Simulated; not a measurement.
# How far to go with the plane-wave cutoff: KCl (I4mm, 2 atoms in the cell)

```
CELL_PARAMETERS angstrom
      0.00000     3.13557     3.13557
      3.13557     0.00000     3.13557
      3.13557     3.13557     0.00000
ATOMIC_POSITIONS crystal
  K  0.00797 0.00797 0.99203
  Cl 0.50000 0.50000 0.50000
```

Method: PBE (plane waves, PAW).

Base settings: basis.ecutwfc = 420 eV; kpoints.mp_grid.grid = 7 7 7; hamiltonian.xc = pbe; hamiltonian.pseudopotentials = {kind: paw} (the program's default PAW files); scf.occupations.method = fermi_dirac; scf.occupations.width = 0.02 eV.

The second cell is the first with its lattice scaled by 0.98.

The mesh stays at the base's, so the ladder's end is converged at best in this setting alone.

The first pressure column holds the program's estimate of the finite-basis (Pulay) stress, which hides part of the cutoff error; the other is without it.

Only quantities that move along the ladder and can be compared are tabulated.

The count of work is k-points × plane waves × bands × iterations; it is no time. 

The starting cell has typed, rounded lattice constants, without a prior relaxation at this level. Its lattice was rescaled by up to half a per cent. One atom was moved a little off its site on purpose.

Steps (basis.ecutwfc): 145 eV; 170 eV; 190 eV; 210 eV; 230 eV; 250 eV; 295 eV; 335 eV; 380 eV; 420 eV; 460 eV; 505 eV; 565 eV; 630 eV; 735 eV; 840 eV; 1010 eV.

Problem. What is the coarsest basis.ecutwfc that holds the free energy within 0.5 meV/atom of the last step, with all finer ones?

Solution. 380 eV, at 0.23 of the last step's count of work; the step before is off by 1.7 meV/atom.

Problem. What is the coarsest basis.ecutwfc that holds the pressure within 0.5 GPa of the last step, with all finer ones?

Solution. 170 eV, at 0.084 of the last step's count of work; the step before is off by 1.2 GPa.

Problem. What is the coarsest basis.ecutwfc that holds the pressure without the Pulay estimate within 0.2 GPa of the last step, with all finer ones?

Solution. 335 eV, at 0.19 of the last step's count of work; the step before is off by 0.60 GPa.

| basis.ecutwfc | free energy less the last step's (meV/atom) | energy of the compressed cell less the first (meV/atom) | pressure (GPa) | pressure without the Pulay estimate (GPa) | largest difference of a force vector from the last step's (eV/Å) | count of work / last |
|---|---|---|---|---|---|---|
| 145 eV | 4009.46 | -8.64 | 2.19 | -63.23 | 0.012 | 0.066 |
| 170 eV | 1759.89 | -3.56 | 1.33 | -33.65 | 0.031 | 0.084 |
| 190 eV | 885.26 | 13.81 | 0.80 | -19.30 | 0.017 | 0.074 |
| 210 eV | 440.35 | 11.57 | 0.92 | -10.59 | 0.003 | 0.090 |
| 230 eV | 207.13 | 18.45 | 1.03 | -5.26 | 0.006 | 0.12 |
| 250 eV | 95.75 | 18.02 | 1.06 | -2.31 | 0.001 | 0.12 |
| 295 eV | 12.70 | 19.21 | 1.00 | 0.38 | 0.001 | 0.16 |
| 335 eV | 1.74 | 18.88 | 0.98 | 0.88 | 0.000 | 0.19 |
| 380 eV | 0.20 | 18.90 | 0.98 | 0.97 | 0.000 | 0.23 |
| 420 eV | 0.09 | 18.89 | 0.98 | 0.98 | 0.000 | 0.27 |
| 460 eV | 0.06 | 18.89 | 0.98 | 0.98 | 0.000 | 0.31 |
| 505 eV | 0.04 | 18.89 | 0.98 | 0.98 | 0.000 | 0.36 |
| 565 eV | 0.03 | 18.89 | 0.98 | 0.98 | 0.000 | 0.41 |
| 630 eV | 0.02 | 18.88 | 0.98 | 0.98 | 0.000 | 0.49 |
| 735 eV | 0.01 | 18.88 | 0.98 | 0.98 | 0.000 | 0.60 |
| 840 eV | 0.01 | 18.88 | 0.98 | 0.98 | 0.000 | 0.76 |
| 1010 eV | 0.00 | 18.88 | 0.98 | 0.98 | 0.000 | 1.0 |

The energy difference between the two cells stays within 1 meV/atom of the last step's from 230 eV on, the total only from 380 eV on: much of the error is common to both cells and cancels.

At the lowest cutoff the pressure without the Pulay estimate lies 64.2 GPa under the last step's, the usual sign of Pulay stress in an incomplete plane-wave basis.

Keys are those of the program.
